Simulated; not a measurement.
Base system: SrTiO$_{3}$ in the cubic perovskite structure (space group Pm-3m, No. 221).

```
SrTiO3
1.0
    3.93642     0.00000     0.00000
    0.00000     3.93642     0.00000
    0.00000     0.00000     3.93642
Sr Ti O
1 1 3
Cartesian
  0.00000   0.00000   0.00000
  1.96821   1.96821   1.96821
  1.96821   0.00000   1.96821
  0.00000   1.96821   1.96821
  1.96821   1.96821   0.00000
```

Method: PBE/PAW, no spin-orbit coupling.

Strains are applied to the cell and any free atomic positions relax.

One change was made to it. Results:

| quantity | base | after |
|---|---|---|
| smallest direct gap | 2.20 eV | 2.31 eV |
| energy relative to the base (free energy F) | 0 meV/atom | +58 meV/atom |
| pressure | 0.01 GPa | 19.02 GPa |

### Question
Name the change that was made.
A. isotropic strain −3.00 %
B. isotropic strain −1.80 %
C. isotropic strain −1.20 %
D. isotropic strain −2.40 %

### Answer
A, isotropic strain −3.00 %. For comparison, the energy relative to the base in the other runs: isotropic strain −2.40 % gives +37 meV/atom; isotropic strain −1.80 % gives +20 meV/atom; isotropic strain −1.20 % gives +8.8 meV/atom.

Stability against distortions was not tested. The final runs are not spin-polarised. Many cubic perovskites are stable only at high temperature; tilts and polar distortions were not tested.
